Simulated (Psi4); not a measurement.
Psi4 1.11, PBE0/cc-pvdz, scf_type pk: CN[Si@H](N)NC[SiH3], 20 atoms. The geometry is a generated start, not checked to be a minimum at this level.

| Quantity | Result |
|---|---|
| task | energy |
| method | pbe0 |
| basis | cc-pvdz |
| scf_type | pk |
| guess | auto, which took SAD (default) |
| diis_max_vecs | 10 (default) |
| scf_initial_accelerator | adiis (default) |
| e_convergence | 1e-06 (default) |
| d_convergence | 1e-06 (default) |
| dft_radial_points | 75 (default) |
| dft_spherical_points | 302 (default) |
| basis functions | 171 |
| grid points | 422574 |

On 4 threads. Build: conda-forge: OpenMP (LLVM), MKL, Libint2. One run each, on a shared machine, so no times are given.

Values of memory tried: 8 GB, 4 GB, 2 GB, 1 GB, 0.5 GB, 0.3 GB.

Task: What happens as the memory setting falls?

Result: It runs down to 0.3 GB, the lowest tried, with the same result. At 8 GB: SCF: PK in core. From 2 GB down: SCF: PK on disk.

```
memory             path  peak memory
------  ---------------  -----------
8 GB    SCF: PK in core      2.5 GiB
4 GB    SCF: PK in core      2.3 GiB
2 GB    SCF: PK on disk      1.9 GiB
1 GB    SCF: PK on disk      1.1 GiB
0.5 GB  SCF: PK on disk     0.81 GiB
0.3 GB  SCF: PK on disk     0.69 GiB
```

Peak memory is the kernel's count for the largest process, libraries included and scratch files not. The peak passes the setting at 2 GB, 1 GB, 0.5 GB, 0.3 GB: it is no hard cap.
